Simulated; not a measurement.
A bare Nb wire along [111], 19 atoms a period, relaxed period 2.731 Å, atoms relaxed at each strain.

| strain | energy (meV a period) | axial force (nN) |
|---|---|---|
| -0.015 | +39.1 | -3.17 |
| +0.015 | +33.6 | +2.40 |

The numbers are results of PBE (plane waves to 420 eV, PAW), not measurements. Mesh 1×1×22. No spin polarisation, so a magnetic state wasn't tested. It repeats along c; a and b span vacuum. An idealised model, cut from the bulk lattice. Symmetry and one short period hold its shape; lower forms weren't sought. Values not marked SOC lack spin–orbit coupling. Buckling under compression is shut out by symmetry and the short period. Energies are free energies at a Fermi–Dirac width of 0.05 eV, from the unstrained cell.

Largest distance between nuclei across the axis 10.5 Å.

**Question.** Work out the axial stiffness dF/dε in two ways, and what it means for a modulus.

**Answer.** From the forces: (+2.40 − (-3.17))/0.030 = 186 nN. From the energies: (E₊ + E₋)/(ε² c) = 0.0727 eV/(0.015² × 2.731 Å) = 118.3 eV/Å = 190 nN. The two agree to within 3 %. A modulus needs an area, which is a convention at this size: a disc as wide as the nuclei (10.5 Å) gives 215 GPa, one 2.5 Å wider 140 GPa.
